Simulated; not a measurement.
The reference is YN in the rock salt structure (space group Fm-3m, No. 225; a = 4.906 Å). Axes: x, y, z lie along the cube axes.

Level of theory: PBE, no SOC.

Strains are applied to the cell and any free atomic positions relax.

One change was made to it. Results:

The band gap drops by 0.026 eV to 0.19 eV; the valence-band top at Γ (three highest levels, from the VBM) goes from 0.00, 0.00, 0.00 eV to 0.00, -0.03, -0.05 eV; the smallest direct gap decreases by 0.03 eV, from 0.61 eV to 0.58 eV.

**Question.** Name the change that was made.
A. tensor shear ε_xy = +0.57 %
B. tensor shear ε_xy = +1.43 %
C. tensor shear ε_xy = +1.71 %

**Answer.** A, tensor shear ε_xy = +0.57 %. For comparison, the band gap in the other runs: tensor shear ε_xy = +1.43 % gives 0.14 eV; tensor shear ε_xy = +1.71 % gives 0.13 eV.

No phonon test of stability was made. A zero or small gap of YN can be the functional's error rather than a property of the material.
